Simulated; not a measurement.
**Pt: response to strain**

The reference is Pt in the fcc (Cu type) structure (space group Fm-3m, No. 225; a = 3.972 Å; relaxed with 0.1 eV smearing). Axes: x, y, z lie along the cube axes.

Strains are applied to the cell and any free atomic positions relax.

Method: PBE (PAW, without spin-orbit coupling).

Notes on the quantities. pressure: mean of the normal stresses, compression positive; energy relative to the base: free energy F.

```json
[
 {"case": "base", "shortest interatomic distance": "2.809 Å", "pressure": "0.0 GPa", "energy relative to the base": "0 meV/atom"},
 {"case": "tensor shear ε_xy = +2.00 %", "shortest interatomic distance": "2.752 Å", "pressure": "0.4 GPa", "energy relative to the base": "+5.8 meV/atom"},
 {"case": "tensor shear ε_xy = +0.29 %", "shortest interatomic distance": "2.801 Å", "pressure": "0.0 GPa", "energy relative to the base": "+0.1 meV/atom"},
 {"case": "tensor shear ε_xy = +0.57 %", "shortest interatomic distance": "2.793 Å", "pressure": "0.0 GPa", "energy relative to the base": "+0.5 meV/atom"},
 {"case": "tensor shear ε_xy = +0.86 %", "shortest interatomic distance": "2.785 Å", "pressure": "0.1 GPa", "energy relative to the base": "+1.0 meV/atom"},
 {"case": "tensor shear ε_xy = +1.43 %", "shortest interatomic distance": "2.769 Å", "pressure": "0.2 GPa", "energy relative to the base": "+2.9 meV/atom"},
 {"case": "tensor shear ε_xy = +1.71 %", "shortest interatomic distance": "2.761 Å", "pressure": "0.3 GPa", "energy relative to the base": "+4.2 meV/atom"},
 {"case": "tensor shear ε_xy = +1.14 %", "shortest interatomic distance": "2.777 Å", "pressure": "0.1 GPa", "energy relative to the base": "+1.8 meV/atom"}
]
```

Stability against distortions was not tested. The final runs are not spin-polarised.
